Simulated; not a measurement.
## A computed series for GaN: response to strain

Consider GaN in the wurtzite structure (space group P6_3mc, No. 186; a = 3.183 Å, c = 5.185 Å). Axes: x lies along a and z along c of the hexagonal cell.

Strains are applied to the cell and any free atomic positions relax; under biaxial strain the out-of-plane vector relaxes too.

Method: PBEsol (PAW, without spin-orbit coupling).

```json
[
 {"biaxial strain, plane normal [001], relaxed out of plane (%)": "0", "out-of-plane strain (%)": "0.00"},
 {"biaxial strain, plane normal [001], relaxed out of plane (%)": "1.2", "out-of-plane strain (%)": "-0.58"},
 {"biaxial strain, plane normal [001], relaxed out of plane (%)": "1.8", "out-of-plane strain (%)": "?"},
 {"biaxial strain, plane normal [001], relaxed out of plane (%)": "2.4", "out-of-plane strain (%)": "-1.15"},
 {"biaxial strain, plane normal [001], relaxed out of plane (%)": "3", "out-of-plane strain (%)": "-1.44"}
]
```

Question: Fit ε⊥ = −νε + γε² (strains in %) to the rows shown and predict the withheld row.

Answer: Least squares on the printed values gives ν = 0.48 (the biaxial Poisson response) and γ = 0.001 (largest residual 0.00 %); this predicts -0.87 %, and the run gives -0.87 %, in agreement.

No phonon test of stability was made.
